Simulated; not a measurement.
Effect of uniaxial strain ε_yy = −1.15 % on Ti3Al

The reference is Ti₃Al (space group P6_3/mmc, No. 194; a = 5.7556 Å, c = 4.6550 Å). Axes: x lies along a and z along c of the hexagonal cell.

Now apply this change: uniaxial strain ε_yy = −1.15 %, all other strain components held at zero, atoms relaxed at fixed cell.

The values are results of PBE, scalar-relativistic without spin-orbit coupling, not measurements. k-mesh 10×10×10 (Γ-centred); smearing 0.05 eV (Fermi–Dirac).

The shortest interatomic distance shrinks by 0.020 Å, from 2.825 Å to 2.805 Å and the energy rises by 1.3 meV/atom. The pressure (mean of the normal stresses, compression positive) goes from zero to 1.3 GPa and the band gap remains zero. The largest internal atomic displacement is 0.015 Å and the stress (xx, yy, zz, yz, xz, xy; compression positive) is (1.0, 2.2, 0.7, 0.0, 0.0, 0.0) GPa (rough).

Final structure:

```
Ti3Al
1.0
    5.75564     0.00000     0.00000
   -2.87782     4.92721     0.00000
    0.00000     0.00000     4.65498
Ti Al
6 2
Cartesian
  2.87782   3.26944   1.16374
 -1.40691   4.08435   3.49123
  1.47092   0.84287   1.16374
  0.00000   1.65777   3.49123
  4.28473   0.84287   1.16374
  1.40691   4.08435   3.49123
  0.00000   3.28393   1.16374
  2.87782   1.64328   3.49123
```

Without a gap, meshes like the base's 10×10×10 leave anisotropic stresses uncertain by several tenths of a GPa, and small strain energies with them. No phonon test of stability was made. The final runs are not spin-polarised.
